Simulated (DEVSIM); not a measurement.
Structure: abrupt In0.49Ga0.51P p-n junction, at 300 K.

```
layer (left to right)       material  thickness (μm)  Nd (cm⁻³)  Na (cm⁻³)  τn (s)  τp (s)
---------------------  -------------  --------------  ---------  ---------  ------  ------
1                      In0.49Ga0.51P           0.610          -     1.6e17  1.2e-8  1.2e-9
2                      In0.49Ga0.51P            84.0     1.3e16          -  1.2e-9  1.2e-9
```

Left contact: ohmic. Right contact: ohmic. Voltage is applied to the left contact. Recombination: SRH at mid-gap, radiative. Mobility is constant in doping.

This is a model device: material constants are rounded textbook-type values typed into the input, and sizes, dopings and lifetimes were drawn at random. Values at 300 K.

```
parameter      In0.49Ga0.51P
-------------  -------------
gap (eV)                1.89
affinity (eV)              4
permittivity            11.8
Nc (cm⁻³)               9e17
Nv (cm⁻³)             1.3e19
μn (cm²/Vs)             1500
μp (cm²/Vs)               80
B (cm³/s)              1e-10
```

Model (solved in DEVSIM): 1D drift-diffusion, Boltzmann statistics, complete ionisation; no tunnelling, impact ionisation, image-force lowering or self-heating.

Q: Tabulate band edges, carrier densities and field at zero bias.

A: Energies count from the Fermi level of the right contact; mesh points crowd at the junctions.

```
x (μm)   Ec (eV)  Ev (eV)  n (cm⁻³)  p (cm⁻³)  field (V/cm)
-------  -------  -------  --------  --------  ------------
0.000      1.776   -0.114     < 1e2    1.6e17           ≈ 0
0.03356    1.776   -0.114     < 1e2    1.6e17           ≈ 0
0.1102     1.776   -0.114     < 1e2    1.6e17           ≈ 0
0.2853     1.776   -0.114     < 1e2    1.6e17           ≈ 0
0.5160     1.776   -0.114     < 1e2    1.6e17           -40
0.5835     1.752   -0.138     < 1e2    6.2e16        -21000
0.6131     1.603   -0.287     < 1e2    1.9e14        -77000
0.6746     1.170   -0.720     < 1e2     1.0e7        -64000
0.8034     0.508   -1.382     2.6e9     < 1e2        -39000
1.119      0.110   -1.780    1.3e16     < 1e2          -170
1.895      0.110   -1.780    1.3e16     < 1e2           ≈ 0
4.859      0.110   -1.780    1.3e16     < 1e2           ≈ 0
11.07      0.110   -1.780    1.3e16     < 1e2           ≈ 0
26.31      0.110   -1.780    1.3e16     < 1e2           ≈ 0
62.76      0.110   -1.780    1.3e16     < 1e2           ≈ 0
75.72      0.110   -1.780    1.3e16     < 1e2           ≈ 0
81.00      0.110   -1.780    1.3e16     < 1e2           ≈ 0
83.15      0.110   -1.780    1.3e16     < 1e2           ≈ 0
84.18      0.110   -1.780    1.3e16     < 1e2           ≈ 0
84.45      0.110   -1.780    1.3e16     < 1e2           ≈ 0
84.56      0.110   -1.780    1.3e16     < 1e2           ≈ 0
84.61      0.110   -1.780    1.3e16     < 1e2           ≈ 0
```
